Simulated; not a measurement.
By PBEsol, the system below comes out a metal.

Here is the system:

```
Zn
1.0
    2.61436     0.00000     0.00000
   -1.30718     2.26410     0.00000
    0.00000     0.00000     4.87316
Zn
2
Direct
  0.33333   0.66667   0.25000
  0.66667   0.33333   0.75000
```

Space group of this cell: P6_3/mmc, hcp (Mg type). The cell is taken as given; by PBEsol its mean pressure is -1.4 GPa.

The current runs along the normal of the first two printed vectors, the (001) plane. All runs by the program, plane waves and PAW, without spin-orbit coupling; the base is PBEsol.

```json
[
 {"run": "base", "mean pressure (GPa)": "-1.4", "G/A, both spins (10¹⁵ S/m²)": "0.84"},
 {"run": "all lengths scaled by 0.98", "mean pressure (GPa)": "4.7", "G/A, both spins (10¹⁵ S/m²)": "(withheld)"},
 {"run": "all lengths scaled by 1.02", "mean pressure (GPa)": "-5.7", "G/A, both spins (10¹⁵ S/m²)": "0.79"},
 {"run": "lengths across the current scaled by 0.98, ions clamped", "mean pressure (GPa)": "3.1", "G/A, both spins (10¹⁵ S/m²)": "(withheld)"},
 {"run": "lengths across the current scaled by 1.02, ions clamped", "mean pressure (GPa)": "-4.8", "G/A, both spins (10¹⁵ S/m²)": "0.84"},
 {"run": "lengths along the current scaled by 0.97, ions clamped", "mean pressure (GPa)": "0.7", "G/A, both spins (10¹⁵ S/m²)": "0.91"},
 {"run": "lengths along the current scaled by 1.03, ions clamped", "mean pressure (GPa)": "-3.0", "G/A, both spins (10¹⁵ S/m²)": "0.84"}
]
```

**Question.** What belongs in the gaps?

**Answer.** 
- all lengths scaled by 0.98, G/A, both spins (10¹⁵ S/m²): 0.89
- lengths across the current scaled by 0.98, ions clamped, G/A, both spins (10¹⁵ S/m²): 0.88
